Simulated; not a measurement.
Defect: interstitial Cu in CaCl2 (P4_2/mnm), charge state +1. This is the high-temperature tetragonal phase, and the cell was held tetragonal; at room temperature CaCl2 is orthorhombic (Pnnm). The step: a direct jump of one Cu atom; the atom moves 2.08 Å along (0.00, 0.00, -0.50) of the unit cell; the moving atom starts with neighbours 4 Cl at 2.37 Å and ends with 3 Cl at 2.36, Cl at 2.37 Å. DFT values are from the program (plane-wave PAW, 420 eV unless said) in a cell of 72 host sites, spin-restricted, static, with no finite-size correction. The charge state is imposed; whether it is stable for some Fermi level was not computed. Sites that were not tried may lie lower. For the PBE band: the program found a first-order saddle point.

```csv
Level,Forward barrier (eV),Cost of the band or of the saddle's single point
"PBE, the Γ point alone, band relaxed",0.10,very roughly 40 core-minutes
"PBE, a 2×2×2 k-point mesh shifted by half a step, same geometries",0.10,very roughly 7 core-minutes
"r2SCAN at 500 eV, the Γ point alone, same geometries",…,around 2.4 core-minutes (rough)
```

Task: Fill in the missing entries.

Result: 
- r2SCAN at 500 eV, the Γ point alone, same geometries, Forward barrier (eV): 0.12

The program is a quantum-chemistry and plane-wave code.
